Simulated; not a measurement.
Start of a relaxation of (MgSe)7/(ZnSe)7 zinc blende (110) superlattice on Ge (MgSe held in this type, which need not be the stable form) (the substrate's cell is 0.3 % off cubic on its mesh, so the two in-plane strains differ):

```
CELL_PARAMETERS angstrom
      4.07765     0.00000     0.00000
      0.00000     5.75065     0.00000
      0.00000     0.00000    29.47020
ATOMIC_POSITIONS crystal
  Mg 0.00000 0.00000 0.00000
  Se 0.50000 0.25000 0.00000
  Mg 0.50000 0.50000 0.07408
  Se 0.00000 0.75000 0.07408
  Mg 0.00000 0.00000 0.14817
  Se 0.50000 0.25000 0.14817
  Mg 0.50000 0.50000 0.22225
  Se 0.00000 0.75000 0.22225
  Mg 0.00000 0.00000 0.29633
  Se 0.50000 0.25000 0.29633
  Mg 0.50000 0.50000 0.37041
  Se 0.00000 0.75000 0.37041
  Mg 0.00000 0.00000 0.44450
  Se 0.50000 0.25000 0.44450
  Zn 0.50000 0.50000 0.51593
  Se 0.00000 0.75000 0.51593
  Zn 0.00000 0.00000 0.58470
  Se 0.50000 0.25000 0.58470
  Zn 0.50000 0.50000 0.65347
  Se 0.00000 0.75000 0.65347
  Zn 0.00000 0.00000 0.72225
  Se 0.50000 0.25000 0.72225
  Zn 0.50000 0.50000 0.79102
  Se 0.00000 0.75000 0.79102
  Zn 0.00000 0.00000 0.85980
  Se 0.50000 0.25000 0.85980
  Zn 0.50000 0.50000 0.92857
  Se 0.00000 0.75000 0.92857
```

All values below come from PBE (plane waves to 420 eV, PAW). Scalar-relativistic, without spin–orbit coupling. Its k-point mesh 6×4×1, Fermi–Dirac width 0.01 eV.

Held fixed: cell quantities a, b, angles; free forces relaxed under 0.02 eV/Å.

Problem. What does it relax into, and how much energy is released?

Solution. The energy falls by 0.187 eV, and the end has space group Pmm2, which the start had and the run cannot lower.

```
CELL_PARAMETERS angstrom
      4.07765     0.00000     0.00000
      0.00000     5.75065     0.00000
      0.00000     0.00000    29.56202
ATOMIC_POSITIONS crystal
  Mg 0.00000 0.99769 0.99854
  Se 0.50000 0.26508 0.99823
  Mg 0.50000 0.50003 0.07287
  Se 0.00000 0.76706 0.07335
  Mg 0.00000 0.00069 0.14781
  Se 0.50000 0.26756 0.14759
  Mg 0.50000 0.50044 0.22225
  Se 0.00000 0.76719 0.22225
  Mg 0.00000 0.00069 0.29669
  Se 0.50000 0.26756 0.29690
  Mg 0.50000 0.50003 0.37162
  Se 0.00000 0.76706 0.37115
  Mg 0.00000 0.99769 0.44596
  Se 0.50000 0.26508 0.44627
  Zn 0.50000 0.49432 0.51738
  Se 0.00000 0.74048 0.51781
  Zn 0.00000 0.99251 0.58580
  Se 0.50000 0.24070 0.58536
  Zn 0.50000 0.49238 0.65377
  Se 0.00000 0.74089 0.65399
  Zn 0.00000 0.99241 0.72225
  Se 0.50000 0.24116 0.72225
  Zn 0.50000 0.49238 0.79073
  Se 0.00000 0.74089 0.79051
  Zn 0.00000 0.99251 0.85870
  Se 0.50000 0.24070 0.85914
  Zn 0.50000 0.49432 0.92711
  Se 0.00000 0.74048 0.92668
```
